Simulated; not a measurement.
AlSb under load (space group R3m), r2SCAN with spin-orbit coupling, rigid bands. Condition of this run: uniaxial stress along [111] of 2 GPa (compression positive) (the target of the relaxation). Band gap 1.17 eV, N_c = 5.02e19 cm⁻³ and N_v = 4.42e18 cm⁻³ at 300 K, conductivity masses of 0.348 mₑ (electrons) and 0.284 mₑ (holes). Take k_BT = 0.02585 eV.

Q: A film of it is 3 nm thick. Estimate the confinement energies in an infinite well.

A: ħ²π²/(2m t²) = 0.376 eV·nm²/(m/mₑ × t²) gives 120 meV for electrons and 147 meV for holes, so the gap would widen to about 1.44 eV. Finite barriers and nonparabolic bands lower this, and with several valleys or bands the heaviest mass along the normal sets the lowest level, not this average.

Q: What built-in voltage has an abrupt junction with N_A = 1e17 and N_D = 1e17 cm⁻³, all dopants ionised?

A: V_bi = E_g/e − (k_BT/e) ln(N_c N_v/(N_A N_D)) = 1.17 − 0.02585 × 10.01 = 0.91 V, for the computed gap.

Q: Find the intrinsic carrier density and the intrinsic Fermi level.

A: n_i = √(N_c N_v) exp(−E_g/2k_BT) = 1.49e19 × exp(−22.63) = 2.2e9 cm⁻³. The level lies (k_BT/2) ln(N_v/N_c) = -31 meV from mid-gap (positive towards the conduction band). Each 0.1 eV added to the gap lowers n_i by a factor of 6.9.

Rigid bands with the computed gap; masses take one relaxation time for all states.
